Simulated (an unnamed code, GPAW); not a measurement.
A GPAW input for a self-consistent single point of ZrNi₂P₂ (I4/mmm, 5 atoms in the cell) (DFT PBEsol, plane waves, GPAW PAW datasets PBEsol (made by gpaw-setup)):

```python
from ase import Atoms
from ase.units import GPa
from gpaw import GPAW

atoms = Atoms(['Zr', 'Ni', 'Ni', 'P', 'P'],
              cell=[[-1.888341, 1.888341, 4.879440],
                    [1.888341, -1.888341, 4.879440],
                    [1.888341, 1.888341, -4.879440]],
              scaled_positions=[[0.000000, 0.000000, 0.000000],
                                [0.250000, 0.750000, 0.500000],
                                [0.750000, 0.250000, 0.500000],
                                [0.617740, 0.617740, 0.000000],
                                [0.382260, 0.382260, 0.000000]],
              pbc=True)

calc = GPAW(mode={'name': 'pw', 'ecut': 800},
            xc='PBEsol',
            kpts={'size': (8, 8, 8), 'gamma': True},
            occupations={'name': 'methfessel-paxton', 'width': 0.272, 'order': 0},
            nbands=-13,
            convergence={'density': 1e-05},
            symmetry={'symmorphic': False, 'tolerance': 0.0005},
            maxiter=150)

atoms.calc = calc

energy = atoms.get_potential_energy()
print('Energy (eV):', round(energy, 6))
forces = atoms.get_forces()
print('Forces (eV/Ang):')
print(forces.round(5))
stress = atoms.get_stress()
print('Stress (GPa, Voigt):', (stress / GPa).round(4))
```

Question: Write the same calculation as an input for the unnamed code.

Answer: One input that does it (others would too):

Unnamed-code input:
```yaml
# Zr(NiP)2
crystal:
  lattice:
    - [-1.888341, 1.888341, 4.879440]
    - [1.888341, -1.888341, 4.879440]
    - [1.888341, 1.888341, -4.879440]
  atoms:
    - { symbol: Zr, position: [0.000000, 0.000000, 0.000000] }
    - { symbol: Ni, position: [0.250000, 0.750000, 0.500000] }
    - { symbol: Ni, position: [0.750000, 0.250000, 0.500000] }
    - { symbol: P, position: [0.617740, 0.617740, 0.000000] }
    - { symbol: P, position: [0.382260, 0.382260, 0.000000] }
kpoints:
  mp_grid: { grid: [8, 8, 8] }
hamiltonian:
  xc: pbesol
  pseudopotentials: { paw: { folder: ./paw }, kind: paw }
scf:
  occupations: { method: gaussian, width: 0.02 Ry }
output:
  forces: true
  eigenvalues: true
  stress: true
```

Basis, cutoffs, solver keys and any potentials are the target program's own. This input uses DFT, PBEsol, plane waves, PAW files made with PBE. The width in Ry is rounded to four decimals.

The starting cell comes from a database of computed structures (which also holds hypothetical and non-ambient phases and stackings), without a prior relaxation at this level. Its lattice was rescaled by a random factor within 2.5 % of one.
